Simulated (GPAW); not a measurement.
Input and output of a self-consistent single point for Te2Ru (Pnnm, 6 atoms in the cell) (GPAW).

Level of theory: PBEsol, GPAW PAW datasets PBEsol (made by gpaw-setup) (plane waves; GPAW).

The change in words: lattice scaled by 0.98. Reference geometry:
```yaml
crystal:
  lattice:
    - [5.27597, 0.00000, 0.00000]
    - [0.00000, 6.37117, 0.00000]
    - [0.00000, 0.00000, 3.99973]
  atoms:
    - { symbol: Te, position: [0.21981, 0.36691, 0.00000] }
    - { symbol: Te, position: [0.78019, 0.63309, 0.00000] }
    - { symbol: Te, position: [0.71981, 0.13309, 0.50000] }
    - { symbol: Te, position: [0.28019, 0.86691, 0.50000] }
    - { symbol: Ru, position: [0.00000, 0.00000, 0.00000] }
    - { symbol: Ru, position: [0.50000, 0.50000, 0.50000] }
```

Reference input (self-consistent single point, DFT PBEsol, plane waves, GPAW PAW datasets PBEsol (made by gpaw-setup)): mode = pw; ecut = 600 eV; xc = PBEsol; kpts = 3 3 4; mesh shift (steps) = 0 0 0; occupations.name = fermi-dirac; occupations.width = 0.01 eV; nbands = -4; convergence.density = 1e-05 e/electron; convergence.bands = -2; symmetry.symmorphic = false; symmetry.tolerance = 0.0005. This run's input differs from it in these lines:

```diff
@@ -5,5 +5,5 @@
 atoms = Atoms(['Te', 'Te', 'Te', 'Te', 'Ru', 'Ru'],
-              cell=[[5.275972, 0.000000, 0.000000],
-                    [0.000000, 6.371174, 0.000000],
-                    [0.000000, 0.000000, 3.999734]],
+              cell=[[5.170453, 0.000000, 0.000000],
+                    [0.000000, 6.243751, 0.000000],
+                    [0.000000, 0.000000, 3.919739]],
               scaled_positions=[[0.219810, 0.366910, 0.000000],
```

Output, abridged:

```
     iter     time        total  log10-change:
                         energy   eigst   dens
iter:   1 --:--:--   -37.800920   +0.51
iter:   2 --:--:--   -37.961786   -0.58  -1.17
iter:   3 --:--:--   -37.645708   -1.82  -1.18
iter:   4 --:--:--   -37.298258   -1.51  -1.28
iter:   5 --:--:--   -37.247589   -2.43  -2.06
iter:   6 --:--:--   -37.263548   -2.00  -2.15
iter:   7 --:--:--   -37.282110   -1.82  -2.09
iter:   8 --:--:--   -37.252374   -3.18  -2.19
iter:   9 --:--:--   -37.262278   -3.36  -2.35
iter:  10 --:--:--   -37.256504c  -1.82  -2.29
iter:  11 --:--:--   -37.229344   -2.62  -2.36
iter:  12 --:--:--   -37.228969c  -4.39  -3.06
iter:  13 --:--:--   -37.229688c  -3.91  -3.41
iter:  14 --:--:--   -37.229874c  -3.43  -3.13
iter:  15 --:--:--   -37.229251c  -5.01  -3.10
iter:  16 --:--:--   -37.229077c  -3.89  -3.27
   [... 7 lines left out ...]
iter:  24 --:--:--   -37.228932c  -6.46  -4.60
iter:  25 --:--:--   -37.228932c  -6.83  -4.69
iter:  26 --:--:--   -37.228932c  -6.58  -4.83
iter:  27 --:--:--   -37.228932c  -6.52  -4.56
iter:  28 --:--:--   -37.228932c  -7.32  -5.01c
iter:  29 --:--:--   -37.228932c  -7.06  -5.06c
iter:  30 --:--:--   -37.228932c  -7.05  -4.93
iter:  31 --:--:--   -37.228931c  -7.25  -5.21c
iter:  32 --:--:--   -37.228932c  -7.44c -5.32c
Converged after 32 iterations.

Dipole moment: (0.000000, 0.000000, -0.000000) |e|*Ang

Energy contributions relative to reference atoms: (reference = -985211.711805)

Kinetic:        +58.861555
Potential:      -53.712554
External:        +0.000000
XC:             -41.945088
Entropy (-ST):   -0.000000
Local:           -0.432845
SIC:             +0.000000
--------------------------
Free energy:    -37.228932
Extrapolated:   -37.228932

Showing only first 2 kpts
 Kpt  Band  Eigenvalues  Occupancy
  0    26      9.21585    2.00000
  0    27      9.60379    2.00000
  0    28     11.14971    0.00000
  0    29     11.39480    0.00000

  1    26      9.45945    2.00000
  1    27      9.68721    2.00000
  1    28     11.34856    0.00000
  1    29     11.68327    0.00000

Fermi level: 10.54180

Gap: 0.529 eV
Transition (v -> c):
   [... lines left out ...]
Direct gap: 1.175 eV
   [... lines left out ...]
  0 Te    0.01215   -0.05787    0.00000
  1 Te   -0.01215    0.05787    0.00000
  2 Te    0.01215    0.05787    0.00000
  3 Te   -0.01215   -0.05787    0.00000
  4 Ru    0.00000    0.00000    0.00000
  5 Ru    0.00000    0.00000    0.00000

Stress tensor:
    -0.044518     0.000000     0.000000
     0.000000    -0.053318     0.000000
     0.000000     0.000000    -0.052691
Stress (GPa, Voigt): [-7.1326 -8.5426 -8.442   0.      0.      0.    ]
```

The run converged in 32 iterations. GPAW prints stress with tension positive. Against the reference run the free energy rises by 29.3 meV/atom, the pressure goes from -0.56 to 8.04 GPa, the largest force goes from 0.121 to 0.059 eV/Å and the gap on the mesh goes from 0.454 to 0.529 eV.

The starting cell comes from a database of computed structures (which also holds hypothetical and non-ambient phases and stackings), without a prior relaxation at this level. Its lattice was rescaled by a random factor within 2.5 % of one. For this run, on top of that: lattice scaled by 0.98. Spin-orbit coupling is off. With a pressure of about 8 GPa the cell is away from its equilibrium volume at this level.

Cost on one core of a shared machine: roughly 2 min.
